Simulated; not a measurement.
Structures of equal composition on the (111) surface of germanium: Si on all surface atoms, no caps; Si on all atoms bonded under the surface atoms, no caps. The slabs share one bottom face, and each structure is named by its start. These are constructed structures in small cells; real faces may alloy, dewet or reconstruct in larger ones, and not all known structures of the face are among them. Slabs of 36 atoms in a 2x2 cell, Fermi-Dirac smearing of 0.025 eV. Bottom of the slabs: built like the top, H on every dangling bond, free. Relaxed from the named starts with such symmetry as they have, which keeps the bare tops unreconstructed, on meshes of like density; energies extrapolated to zero smearing; no spin-orbit coupling, no U. Spin-polarised runs, if any, are marked in brackets, and their order is one that fits the cell; the others ran without spin. Where a second, spin-polarised start was run, the lower counts.

Calculation: PBE (plane waves to 420 eV, PAW).

Question: Order them by energy per 1x1 cell (lowest first) at the level PBE.

Answer: Si on all atoms bonded under the surface atoms, no caps (0.000 eV, no gap over 0.04 eV on the mesh), Si on all surface atoms, no caps (0.228 eV, no gap over 0.04 eV on the mesh)
